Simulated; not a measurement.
The parent structure is TlInTe₂ (space group I4/mcm, No. 140; a = 8.403 Å, c = 7.133 Å).

Modification: a hydrostatic pressure of 0.7 GPa.

Levels (PAW): PBEsol (420 eV, no spin-orbit coupling); PBEsol+SOC (420 eV, spin-orbit coupling included).

The geometry is relaxed with PBEsol.

| Property | Value |
|---|---|
| PBEsol lowest conduction level above the VBM at special points | Z 0.26 eV; Z₀ 0.26 eV; M 0.37 eV; X 0.96 eV |
| PBEsol gap character | indirect, M → k = (0.167, 0.167, 1/3) in the run's primitive reciprocal basis |
| PBEsol hole mass | 1.2 mₑ along c, 0.20 mₑ across (at M) |
| PBEsol smallest direct gap | 0.30 eV |

Q: What does PBEsol+SOC give at this geometry for the lowest conduction level above the VBM at special points, gap character, hole mass and smallest direct gap?

A: The lowest conduction level above the VBM at special points changes from Z 0.26 eV; Z₀ 0.26 eV; M 0.37 eV; X 0.96 eV to Z 0.09 eV; Z₀ 0.09 eV; M 0.18 eV; X 0.85 eV; the gap character stays indirect, M → k = (0.167, 0.167, 1/3) in the run's primitive reciprocal basis; the hole mass becomes 1.6 mₑ along c, 0.21 mₑ across (at M) (PBEsol: 1.2 mₑ along c, 0.20 mₑ across (at M)); the smallest direct gap shrinks by 0.17 eV (0.30 eV → 0.13 eV).

Single points use the geometry relaxed with PBEsol. Differences between runs with and without spin-orbit coupling are approximate. Spin-orbit coupling, missing from the scalar runs, can matter with Te and Tl. Load acts through the strain it causes; cell and atoms are relaxed under it. Masses are band curvatures over ±0.01 Å⁻¹ around the edge. Stability against distortions was not tested. A zero or small gap of TlInTe2 can be the functional's error rather than a property of the material.
